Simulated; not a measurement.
C (P6_3/mmc, hexagonal diamond or lonsdaleite, not graphite), PBE, rigid bands: Condition of this run: uniaxial stress along c of 44 GPa (compression positive) (the target of the relaxation). band gap 3.28 eV, N_c = 1.22e19 cm⁻³ and N_v = 1.83e19 cm⁻³ at 300 K, conductivity masses along y (a = (2.50, 0.00, 0.00) Å; b = (-1.25, 2.17, 0.00) Å; c = (0.00, 0.00, 4.04) Å) of 0.484 mₑ (electrons) and 0.480 mₑ (holes). Take k_BT = 0.02585 eV.

What built-in voltage has an abrupt junction with N_A = 1e17 and N_D = 1e17 cm⁻³, all dopants ionised?

V_bi = E_g/e − (k_BT/e) ln(N_c N_v/(N_A N_D)) = 3.28 − 0.02585 × 10.01 = 3.02 V. It follows the computed gap one for one.

Find the intrinsic carrier density and the intrinsic Fermi level.

n_i = √(N_c N_v) exp(−E_g/2k_BT) = 1.49e19 × exp(−63.44) = 4.2e-9 cm⁻³. The level lies (k_BT/2) ln(N_v/N_c) = 5 meV from mid-gap (positive towards the conduction band). Each 0.1 eV added to the gap lowers n_i by a factor of 6.9.

What thermal injection velocity √(2k_BT/πm) limits a ballistic channel along the direction named?

7.73e6 cm/s for electrons and 7.77e6 cm/s for holes, a ratio of √(m_h/m_e) = 0.996, for dilute carriers.

Rigid, parabolic bands with the computed gap; masses take one relaxation time for all states. Spin-orbit coupling is left out. Geometry: cell and atoms relaxed with PBEsol.
